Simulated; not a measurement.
```xyz
28
Lattice="3.8952 0.0000 0.0000 0.0000 5.5074 0.0000 0.0000 0.0000 27.2566" Properties=species:S:1:pos:R:3 pbc="T T T"
Al     0.0000     0.0008     0.0000
P      1.9476     1.3741     0.0010
Al     1.9476     2.7531     1.9459
P      0.0000     4.1295     1.9464
Al     0.0000    -0.0011     3.8936
P      1.9476     1.3754     3.8931
Al     1.9476     2.7524     5.8407
P      0.0000     4.1291     5.8407
Al     0.0000    -0.0011     7.7878
P      1.9476     1.3754     7.7883
Al     1.9476     2.7531     9.7355
P      0.0000     4.1295     9.7350
Al     0.0000     0.0008    11.6814
P      1.9476     1.3741    11.6804
Ga     1.9476     2.7545    13.6304
P      0.0000     4.1333    13.6266
Ga     0.0000     0.0004    15.5761
P      1.9476     1.3766    15.5762
Ga     1.9476     2.7552    17.5222
P      0.0000     4.1316    17.5230
Ga     0.0000     0.0017    19.4690
P      1.9476     1.3780    19.4690
Ga     1.9476     2.7552    21.4158
P      0.0000     4.1316    21.4150
Ga     0.0000     0.0004    23.3618
P      1.9476     1.3766    23.3617
Ga     1.9476     2.7545    25.3075
P      0.0000     4.1333    25.3114
```

Values marked by level come from PBE (plane waves to 420 eV, PAW); HSE06 (plane waves to 420 eV, PAW). Geometries and values that name no level are of the first. Spin–orbit coupling is left out; PBE gaps are too small against experiment. Its k-point mesh 6×5×1, Fermi–Dirac width 0.01 eV. HSE06 ran on meshes of its own (4×3×1, 5×4×5); its edges and gaps are taken over the mesh and over extra points off it, mostly where PBE has its edges.

Problem. This cell holds two materials in layers. Name them, and give its gap and band alignment.

Solution. A (110) superlattice of 7 layers of AlP and 7 of GaP (both in the zinc blende type), in-plane lattice that of AlP; the cell holds Al7P14Ga7. Offsets are the edge of GaP less that of AlP.
```
Quantity                                                                            Value
--------------------------------------------------------------------  -------------------
PBE gap of the superlattice over the mesh and listed points off it                1.38 eV
HSE06 gap of the superlattice over the mesh and listed points off it              2.04 eV
valence offset, GaP less AlP (PBE)                                               +0.48 eV
conduction offset, GaP less AlP (PBE)                                            +0.42 eV
alignment (PBE)                                                       type II (staggered)
valence offset, GaP less AlP (HSE06 edges on the PBE line-up)                    +0.53 eV
conduction offset, GaP less AlP (HSE06 edges on the PBE line-up)                 +0.53 eV
alignment (HSE06 edges on the PBE line-up)                            type II (staggered)
valence offset with the HSE06 line-up                                            +0.52 eV
conduction offset with the HSE06 line-up                                         +0.53 eV
```
